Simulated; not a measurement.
Results of LDA (plane waves, PAW) for L1₂ (Cu3Au-type) Ni₃Si.

Settings: plane-wave cutoff 520 eV, 18×18×18 k mesh, Fermi–Dirac smearing of 0.022 eV (chosen automatically), no spin polarisation, scalar-relativistic PAW data made under PBE.

Computed at the level's own relaxed cell.

Hill averages of the elastic tensor: K = 259.3 GPa, G = 122.7 GPa. Volume 10.071 Å³/atom, mean atomic mass 51.041 u.

### Question
Work out the density, the sound velocities of a polycrystal and the elastic Debye temperature, and Pugh's ratio at this level.

### Answer
ρ = 1.66054 × 51.041/10.071 = 8.416 g/cm³. v_l = √[(K + 4G/3)/ρ] = 7.089 km/s and v_t = √(G/ρ) = 3.818 km/s. The mean follows from 3/v_m³ = 1/v_l³ + 2/v_t³: v_m = 4.262 km/s. Θ_D = (ħ/k_B) v_m (6π²/V)^(1/3) = 76.38 K Å s/km × 4.262 × 1.8049 Å⁻¹ = 588 K, counting all atoms of the cell. K/G = 2.11, to be set beside Pugh's rough bound of 1.75 between brittle and ductile metals.

The program is a quantum-chemistry and plane-wave code.
